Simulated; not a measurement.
# YN: strain along the normal

YN (rock salt, Fm-3m, 14.315 Å³/atom at rest) under an equal strain ε in the (001) plane with the normal axis free, as in a coherent film. PBEsol in a plane-wave DFT program (PAW, default set), 420 eV, 12×12×12 Γ-centred mesh, Fermi-Dirac smearing 0.05 eV; ions are relaxed within the symmetry of each cell.

Here s stands for strain and y for normal strain.

| strain (%) | normal strain (%) |
|---|---|
| -3.00 | ? |
| -1.50 | 0.74 |
| -1.00 | 0.49 |
| -0.50 | 0.24 |
| 0.00 | 0.00 |
| 0.50 | -0.24 |
| 1.00 | -0.47 |
| 1.50 | -0.70 |

Task: Using a straight line, estimate the missing y at s = -3.00 from the other rows, showing the fit.

Result: Means: s 0, y 0.009. About the means, the sum of products is -3.3600 and the sum of squares of s is 7.0000; the slope is their ratio. Least squares gives y = 0.009 - 0.4800·s. Residuals (row less fit): 0.011, 0.001, -0.009, -0.009, -0.009, 0.001, 0.011; standard error 0.010 (degrees of freedom: 5). The slope, -0.48 ± 0.00, is the elastic response of the normal axis, −2C12/C11 for this plane. At the withheld row, y = 0.009 - 0.4800 × (-3.0) = 1.449%. The calculation gives 1.51%, 0.061% above the prediction (2.8 % of the range of y in the table). The row lies outside the fitted rows, so this is an extrapolation. From the scatter of the fitted rows alone, a prediction at this place has a standard error of 0.015%, so the miss is 4.1 times that.

One order more, fitted to all 13 runs of the series, follows each within 0.01, so the miss is the next term of a smooth law. This level leaves no gap over 0.05 eV at strain -3.00, -1.50, -1.00, -0.50, 1.00, 1.50, where the mesh may be coarse. Rows are the converged runs of the series near zero and its far end; series whose fitted rows scatter by over a few per cent of the range, as at a crossing or softening among them, aren't shown in this form. Most that stay on the fit to the last digits aren't either.
